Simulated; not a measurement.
Base system: ZrSi (space group Cmcm, No. 63; a = 3.7318 Å, b = 9.8799 Å, c = 3.7421 Å; relaxed with 0.1 eV smearing). Axes: x, y, z lie along a, b, c of the conventional cell.

Structures relaxed with PBEsol, PAW, 420 eV (scalar-relativistic without spin-orbit coupling).

Base:

Simulated powder pattern, Cu Kα, λ = 1.54184 Å (kinematic, ideal powder, no thermal factors, no anomalous dispersion; the 14 strongest lines at most, above 2 %, up to 2θ = 90°):

```json
[
 {"2θ (°)": "25.51", "I/Imax (%)": "14", "hkl": "(110)"},
 {"2θ (°)": "29.96", "I/Imax (%)": "43", "hkl": "(021)"},
 {"2θ (°)": "35.16", "I/Imax (%)": "100", "hkl": "(111)"},
 {"2θ (°)": "36.38", "I/Imax (%)": "72", "hkl": "(040)"},
 {"2θ (°)": "43.93", "I/Imax (%)": "47", "hkl": "(041)"},
 {"2θ (°)": "48.66", "I/Imax (%)": "19", "hkl": "(002)"},
 {"2θ (°)": "48.81", "I/Imax (%)": "19", "hkl": "(200)"},
 {"2θ (°)": "58.31", "I/Imax (%)": "16", "hkl": "(151)"},
 {"2θ (°)": "58.33", "I/Imax (%)": "13", "hkl": "(221)"},
 {"2θ (°)": "62.25", "I/Imax (%)": "29", "hkl": "(042)"},
 {"2θ (°)": "62.37", "I/Imax (%)": "10", "hkl": "(240)"},
 {"2θ (°)": "67.74", "I/Imax (%)": "9.6", "hkl": "(241)"},
 {"2θ (°)": "71.39", "I/Imax (%)": "12", "hkl": "(202)"},
 {"2θ (°)": "71.46", "I/Imax (%)": "12", "hkl": "(170)"}
]
```

After one change:

Simulated powder pattern, Cu Kα, λ = 1.54184 Å (kinematic, ideal powder, no thermal factors, no anomalous dispersion; the 14 strongest lines at most, above 2 %, up to 2θ = 90°):

```tsv
2θ (°)	I/Imax (%)
29.66	89
30.62	79
34.91	94
35.08	95
35.39	100
35.43	98
36.59	88
36.77	87
36.91	98
43.56	33
43.72	32
45.08	33
48.74	74
48.78	74
```

Which of these changes matches the shifts?
A) strain tensor (xx, yy, zz, yz, xz, xy) = (+0.06, −1.37, −0.10, +1.59, −0.17, −0.24) %
B) uniaxial stress, 5 GPa compression along x
C) isotropic strain −4.96 %
D) uniaxial stress, 2 GPa tension along x

A, strain tensor (xx, yy, zz, yz, xz, xy) = (+0.06, −1.37, −0.10, +1.59, −0.17, −0.24) %. Its volume per atom is 17.00 Å³ against 17.25 Å³, and its space group is P-1 (No. 2).

Stability under load was not tested beyond the relaxation. The final runs are not spin-polarised.
